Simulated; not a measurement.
A structure of (Ta,Al)(N,C) alloy cell Al7Ta9C9N7 (rock salt start) off equilibrium:

```
CELL_PARAMETERS angstrom
      4.38302    -4.38725    -4.38147
      4.38875     4.39007     4.38437
      4.38592    -4.38502     4.38215
ATOMIC_POSITIONS crystal
  Ta 0.75261 0.01134 0.74941
  Ta 0.74447 0.24445 0.99976
  Al 0.50768 0.99386 0.50185
  Ta 0.74355 0.49486 0.25854
  Al 0.50734 0.26442 0.73413
  Ta 0.75133 0.74397 0.49374
  Ta 0.25592 0.99911 0.24675
  Ta 0.49412 0.48877 0.00565
  Al 0.25056 0.25518 0.49824
  Al 0.48207 0.73193 0.26100
  Al 0.25115 0.50603 0.75151
  Ta 0.01268 0.01116 0.99212
  Al 0.99476 0.25608 0.24774
  Ta 0.25090 0.76412 0.99790
  Al 0.01196 0.49444 0.49141
  Ta 0.01354 0.75588 0.74120
  N  0.73950 0.49625 0.75220
  N  0.73584 0.74854 0.00510
  C  0.50095 0.50712 0.49483
  N  0.75483 0.01179 0.26377
  N  0.49387 0.74769 0.74083
  C  0.75378 0.25081 0.49741
  N  0.23650 0.48106 0.26418
  C  0.50208 0.99308 0.00535
  C  0.24865 0.74490 0.50485
  C  0.49994 0.25301 0.24826
  C  0.24985 0.99915 0.74862
  N  0.01273 0.49355 0.99609
  C  0.99887 0.74847 0.25049
  C  0.24782 0.25532 0.00085
  N  0.00105 0.00361 0.50719
  C  0.99913 0.25006 0.74903
```

Method: PBE (plane waves to 420 eV, PAW). No spin–orbit coupling; the runs are not spin-polarised. Its k-point mesh 5×5×5, Fermi–Dirac width 0.05 eV.

Task: What forces act on the atoms (eV/Å, in the order given), and what is the pressure?

Result: 
```tsv
atom	Fx	Fy	Fz
Ta1	-0.098	-0.427	0.080
Ta2	0.543	0.354	0.165
Al3	-0.150	0.619	0.498
Ta4	0.146	0.801	-0.530
Al5	-0.601	-0.166	0.020
Ta6	0.711	-0.188	-0.404
Ta7	-0.343	0.236	0.117
Ta8	0.111	0.225	-0.071
Al9	0.297	-0.356	0.134
Al10	0.041	-0.149	0.478
Al11	-0.603	0.055	-0.642
Ta12	-0.706	-0.772	0.575
Al13	0.349	-0.252	-0.164
Ta14	-0.375	-0.072	0.097
Al15	0.027	-0.242	0.097
Ta16	-0.660	-0.348	0.836
N17	-0.508	-0.078	-0.904
N18	0.351	-0.130	0.359
C19	-0.479	0.028	0.615
N20	-0.405	0.263	-0.258
N21	0.031	0.164	0.228
C22	-0.064	-0.041	0.104
N23	0.554	0.220	-0.112
C24	0.080	0.116	0.069
C25	-0.202	-0.504	-0.544
C26	0.036	-1.049	0.795
C27	0.786	0.845	-0.748
N28	0.198	-0.204	0.042
C29	-0.107	-0.985	0.150
C30	0.142	0.486	-0.099
N31	0.274	0.746	-0.403
C32	0.624	0.803	-0.582
```

Pressure: -2.97 GPa.
